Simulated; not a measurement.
Start from PbI2 in the CdI2 type structure (space group P-3m1, No. 164; a = 4.560 Å, c = 7.054 Å).

Level of theory: r2SCAN+rVV10, PAW, 500 eV (without spin-orbit coupling).

One change was made to it. Results:

The volume per atom grows by 2.52 Å³ to 44.86 Å³; the gap character (in this cell's own zone, which can be folded) comes out as indirect, K–Γ (83 % along) → Γ; the energy rises by 15 meV/atom; the band gap goes up by 0.11 eV to 2.69 eV; the widest gap between layers amounts to 4.12 Å.

**Question.** Which of these changes matches the shifts?
A) one layer a cell, next layer shifted by [2/3, 2/3], start R-3m
B) one layer a cell, next layer shifted by [1/3, 1/3], start R-3m
C) one layer a cell, next layer shifted by [0, 0], start P-3m1
D) two layers a cell, second shifted by [1/3, 1/3], start P-3m1

**Answer.** D, two layers a cell, second shifted by [1/3, 1/3], start P-3m1. For comparison, the band gap in the other runs: one layer a cell, next layer shifted by [1/3, 1/3], start R-3m gives 2.60 eV; one layer a cell, next layer shifted by [2/3, 2/3], start R-3m gives 2.68 eV; one layer a cell, next layer shifted by [0, 0], start P-3m1 gives 2.58 eV.

With I and Pb present, leaving out spin-orbit coupling can shift gaps and masses markedly. Each relaxation kept the symmetry of its starting cell; stability was not tested. Labels are those of the standard path for the cell's own space group.
